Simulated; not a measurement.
**(CdTe)8/(HgTe)6 zinc blende (001) superlattice on CdTe**

A (001) superlattice of 8 double layers of CdTe and 6 of HgTe (both in the zinc blende type), in-plane lattice that of CdTe; the cell holds Cd8Te14Hg6.

Values marked by level come from PBE (plane waves to 420 eV, PAW); r2SCAN (plane waves to 500 eV, PAW). Geometries and values that name no level are of the first. Spin–orbit coupling is left out; with elements this heavy it can move edges by tenths of an eV. Its k-point mesh 7×7×1, Fermi–Dirac width 0.01 eV.

- period: 46.52 Å
- in-plane lattice vector: 4.680 Å
- PBE gap of the superlattice over the mesh and listed points off it: under 0.05 eV, a closing that PBE's small gaps can cause
- r2SCAN gap of the superlattice over the mesh and listed points off it: 0.08 eV

```
CELL_PARAMETERS angstrom
      4.67978     0.00000     0.00000
      0.00000     4.67978     0.00000
      0.00000     0.00000    46.51793
ATOMIC_POSITIONS crystal
  Cd 0.00000 0.00000 0.00000
  Te 0.50000 0.00000 0.03556
  Cd 0.50000 0.50000 0.07112
  Te 0.00000 0.50000 0.10667
  Cd 0.00000 0.00000 0.14223
  Te 0.50000 0.00000 0.17779
  Cd 0.50000 0.50000 0.21335
  Te 0.00000 0.50000 0.24890
  Cd 0.00000 0.00000 0.28446
  Te 0.50000 0.00000 0.32002
  Cd 0.50000 0.50000 0.35558
  Te 0.00000 0.50000 0.39114
  Cd 0.00000 0.00000 0.42669
  Te 0.50000 0.00000 0.46225
  Cd 0.50000 0.50000 0.49781
  Te 0.00000 0.50000 0.53337
  Hg 0.00000 0.00000 0.56929
  Te 0.50000 0.00000 0.60521
  Hg 0.50000 0.50000 0.64114
  Te 0.00000 0.50000 0.67706
  Hg 0.00000 0.00000 0.71298
  Te 0.50000 0.00000 0.74890
  Hg 0.50000 0.50000 0.78483
  Te 0.00000 0.50000 0.82075
  Hg 0.00000 0.00000 0.85667
  Te 0.50000 0.00000 0.89260
  Hg 0.50000 0.50000 0.92852
  Te 0.00000 0.50000 0.96444
```
